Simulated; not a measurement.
Starting structure for the (111)A surface of zinc-blende InSb, In-terminated, OH on every top atom (bottom of the slab: 3 H on 4 bottom sites).

```xyz
43
Lattice="9.3868 0.0000 0.0000 -4.6934 8.1292 0.0000 0.0000 0.0000 33.0000" Properties=species:S:1:pos:R:3 pbc="T T T"
Sb     0.0000     0.0000     9.8227
Sb     4.6934     0.0000     9.8227
Sb    -2.3467     4.0646     9.8227
Sb     2.3467     4.0646     9.8227
In     2.3467     1.3549    10.7808
In     7.0401     1.3549    10.7808
In     0.0000     5.4195    10.7808
In     4.6934     5.4195    10.7808
Sb     2.3467     1.3549    13.6549
Sb     7.0401     1.3549    13.6549
Sb     0.0000     5.4195    13.6549
Sb     4.6934     5.4195    13.6549
In     0.0000     2.7097    14.6129
In     4.6934     2.7097    14.6129
In    -2.3467     6.7744    14.6129
In     2.3467     6.7744    14.6129
Sb     0.0000     2.7097    17.4871
Sb     4.6934     2.7097    17.4871
Sb    -2.3467     6.7744    17.4871
Sb     2.3467     6.7744    17.4871
In     0.0000     0.0000    18.4451
In     4.6934     0.0000    18.4451
In    -2.3467     4.0646    18.4451
In     2.3467     4.0646    18.4451
Sb     0.0000     0.0000    21.3192
Sb     4.6934     0.0000    21.3192
Sb    -2.3467     4.0646    21.3192
Sb     2.3467     4.0646    21.3192
In     2.3467     1.3549    22.2773
In     7.0401     1.3549    22.2773
In     0.0000     5.4195    22.2773
In     4.6934     5.4195    22.2773
H      0.0000     0.0000     8.0627
H      4.6934     0.0000     8.0627
H     -2.3467     4.0646     8.0627
O      2.3467     1.3549    24.3573
H      3.1267     1.3549    24.9373
O      7.0401     1.3549    24.3573
H      7.8201     1.3549    24.9373
O      0.0000     5.4195    24.3573
H      0.7800     5.4195    24.9373
O      4.6934     5.4195    24.3573
H      5.4734     5.4195    24.9373
```

Level of theory: PBE (plane waves to 420 eV, PAW).

Slab: 43 atoms, 16.9 Å thick at the start with caps and adatoms; k 3x3x1, smearing 0.025 eV, dipole-corrected; 8 atoms held, the rest relaxed; no symmetry held; spin-polarised, no spin-orbit, no U. Held atoms (counted from 1): 9, 10, 11, 12, 13, 14, 15, 16.

Q: Which atoms move most when this structure relaxes, how far, and what energy is gained?

A: the energy falls by 1.02 eV. The run ends with a moment of 0.0 μB a cell, a value that depends on the mesh. It is one candidate, not shown to be the stable structure of the face. Moves over a fifth of the largest (Å, atoms counted from 1):

```csv
atom,Δx,Δy,Δz
H37,-0.38,0.24,-0.12
H43,-0.39,0.23,-0.12
Sb4,0.00,0.00,-0.46
H39,-0.37,0.23,-0.12
H41,-0.37,0.22,-0.12
O42,-0.31,-0.18,-0.06
O36,-0.31,-0.17,-0.06
O38,-0.31,-0.17,-0.06
O40,-0.30,-0.18,-0.06
H33,-0.03,0.01,0.28
H34,0.03,0.01,0.28
H35,0.00,-0.03,0.28
Sb1,0.04,-0.03,0.24
Sb2,-0.05,-0.03,0.24
Sb3,0.00,0.05,0.24
In5,0.00,0.24,0.01
In7,0.21,-0.12,0.01
In8,-0.21,-0.12,0.01
```

Path of the relaxation:

| step | E − E_final (eV) |
|---|---|
| 1 | 1.017 |
| 3 | 0.085 |
| 4 | 0.019 |
| 6 | 0.005 |
| 8 | 0.002 |
| 11 | 0.000 |
| 13 | 0.000 |
| 15 | 0.000 |
